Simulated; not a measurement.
## Energy of BP (space group No. 194) less that of zinc-blende BP, by level of theory

No measured value is used here. BP (space group No. 194) is a hypothetical NiAs-type crystal, with B on the Ni sites and P on the As sites.

Q: Put these levels in order of the energy of BP (space group No. 194) less that of zinc-blende BP that they give for BP, smallest first: PBE, PBE-D3(BJ), PBEsol.

A: PBEsol (1113 meV/atom), PBE-D3(BJ) (1146 meV/atom), PBE (1189 meV/atom)

Each level is taken at its own relaxed cell. The program's density-functional and Hartree–Fock values are scalar-relativistic unless marked +SOC, with PAW data made under PBE.
